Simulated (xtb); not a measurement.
xtb 6.7.1, GFN1-xTB: Al2(mu-H)2(Cl)4 ([Cl][AlH][Cl].[Cl][AlH][Cl]), 8 atoms. The geometry is a generated start, not checked to be a minimum at this level.

| Quantity | Value |
|---|---|
| method | GFN1-xTB |
| --acc | 1 (default) |
| --etemp (K) | 300 (default) |
| detailed input (--input) | none: ANC optimiser, Lindh (1995) Hessian, microcycle=20, maxdispl=1.0, hlow=0.01 (default) |
| basis functions | 64 |
| valence electrons | 36 |

```xyz
8

Al     1.3354    -0.0174    -0.0036
Al    -1.3295     0.0144     0.0060
H     -0.0067     1.1890     0.0020
Cl     2.1411    -0.0003     1.8356
Cl     2.1117    -0.0097    -1.8557
H      0.0083    -1.1837     0.0081
Cl    -2.1353     0.0048     1.8463
Cl    -2.1250     0.0028    -1.8388
```

The structure is relaxed from this start with --opt LEVEL for the levels crude, sloppy, loose, lax, normal, tight, vtight, extreme, once each. Up to the end of the extreme run atoms move by at most 0.34 Å along an axis.

Q: Choose the cheapest level whose final energy lies within 1 meV of that of extreme.

A: lax: 19 cycles against 29, ending 0.18 meV above.

```csv
level,cycles,energy above the extreme run (meV),gradient norm (eV/Å)
crude,5,70,0.097
sloppy,5,70,0.097
loose,5,70,0.097
lax,19,0.18,0.028
normal,20,0.11,0.024
tight,21,0.082,0.028
vtight,28,under 0.01,0.0026
extreme,29,—,0.0023
```
